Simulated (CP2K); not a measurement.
Worked example: self-consistent single point of Si3N4 (P6_3/m, 14 atoms in the cell) in CP2K.

Method: LDA (Pade form), GPW, DZVP-MOLOPT-SR-GTH basis, GTH-PADE potentials (GTH_POTENTIALS) (CP2K 2026.2).

```
Si3N4
1.0
    7.60454     0.00000     0.00000
   -3.80227     6.58573     0.00000
    0.00000     0.00000     2.90520
Si N
6 8
Cartesian
 -1.37943   5.43289   2.17890
  5.18170   1.15283   0.72630
  2.20980   1.52183   0.72630
  1.59247   5.06390   2.17890
 -0.21304   2.67466   2.17890
  4.01531   3.91106   0.72630
  0.00000   4.39049   2.17890
  3.80227   2.19524   0.72630
  4.82329   4.41145   2.17890
 -1.02102   2.17428   0.72630
 -1.40878   6.38282   0.72630
  5.21105   0.20291   2.17890
  1.37247   1.97137   2.17890
  2.42980   4.61435   0.72630
```

Reference input (self-consistent single point, DFT LDA (Pade form), GPW, DZVP-MOLOPT-SR-GTH basis, GTH-PADE potentials (GTH_POTENTIALS)): CUTOFF = 400 Ry; REL_CUTOFF = 50 Ry; SMEAR/METHOD = GAUSSIAN; SIGMA = 0.01 eV; KPOINTS/SCHEME = MACDONALD 2 2 7 0 0 0.07142857143; XC_FUNCTIONAL = PADE; Si/BASIS_SET = DZVP-MOLOPT-SR-GTH-q4; Si/POTENTIAL = GTH-PADE-q4; N/BASIS_SET = DZVP-MOLOPT-SR-GTH-q5; N/POTENTIAL = GTH-PADE-q5; METHOD = GPW; EPS_DEFAULT = 1e-10. This run's input differs from it in these lines:

```diff
@@ -39,3 +39,3 @@
     &KPOINTS
-      SCHEME MACDONALD 2 2 7 0 0 0.07142857143
+      SCHEME MONKHORST-PACK 4 4 8
     &END KPOINTS
```

Output, abridged:

```
 SCF WAVEFUNCTION OPTIMIZATION

  Step     Update method      Time    Convergence         Total energy    Change
     1 NoMix/Diag. 0.20E+00      -     1.51917292      -105.0625998123 -1.05E+02
     2 Broy./Diag. 0.20E+00      -     0.16865060       -93.9931456048  1.11E+01
     3 Broy./Diag. 0.20E+00      -     0.19640937      -100.5002652593 -6.51E+00
     4 Broy./Diag. 0.20E+00      -     0.00603867      -104.5976774595 -4.10E+00
     5 Broy./Diag. 0.20E+00      -     0.00566298      -103.9829007466  6.15E-01
     6 Broy./Diag. 0.20E+00      -     0.00090148      -104.0289759217 -4.61E-02
   [... lines left out ...]
     8 Broy./Diag. 0.20E+00      -     0.00015502      -104.0332023470  8.51E-04
     9 Broy./Diag. 0.20E+00      -     0.00002081      -104.0338215870 -6.19E-04
    10 Broy./Diag. 0.20E+00      -     0.00002565      -104.0341601938 -3.39E-04
    11 Broy./Diag. 0.20E+00      -     0.00000112      -104.0342403051 -8.01E-05
    12 Broy./Diag. 0.20E+00      -     0.00000353      -104.0343084842 -6.82E-05
    13 Broy./Diag. 0.20E+00      -     0.00000016      -104.0343331653 -2.47E-05
    14 Broy./Diag. 0.20E+00      -     0.00000035      -104.0343257052  7.46E-06
    15 Broy./Diag. 0.20E+00      -     0.00000004      -104.0343247657  9.40E-07
  *** SCF run converged in    15 steps ***

  Overlap energy of the core charge distribution:               0.00000007171256
  Self energy of the core charge distribution:               -256.64826780633427
  Core Hamiltonian energy:                                     72.73855563592406
  Hartree energy:                                             108.12915086875631
  Exchange-correlation energy:                                -28.25376353571806
  Smearing free energy correction:                              0.00000000000000
  Fermi energy:                                                 0.32554914624595

  Total energy:                                              -104.03432476565939
  Total energy (extrapolated to sigma->0):                   -104.03432476565939

                     Mulliken Population Analysis

   [... lines left out ...]

 STRESS| Analytical stress tensor [bar]
 STRESS|                        x                   y                   z
 STRESS|      x       -3.25061420286E+04  -1.08334426530E+00   3.32804749900E-11
 STRESS|      y       -1.08334426530E+00  -3.25051887949E+04   1.98426322249E-09
 STRESS|      z        3.32804749900E-11   1.98426322249E-09  -3.80427280198E+04
 STRESS| 1/3 Trace                                            -3.43513529478E+04
```

The run converged in 15 iterations. Against the reference run the free energy stays essentially unchanged (within 1 meV/atom), the pressure moves little (-3.43 to -3.44 GPa), the largest force hardly changes (0.099 to 0.097 eV/Å) and the gap on the mesh goes from 4.841 to 4.484 eV.

The starting cell comes from a database of computed structures (which also holds hypothetical and non-ambient phases and stackings), without a prior relaxation at this level. Values carry the incompleteness of an atom-centred basis.

Cost on one core of a shared machine: roughly 2 min.
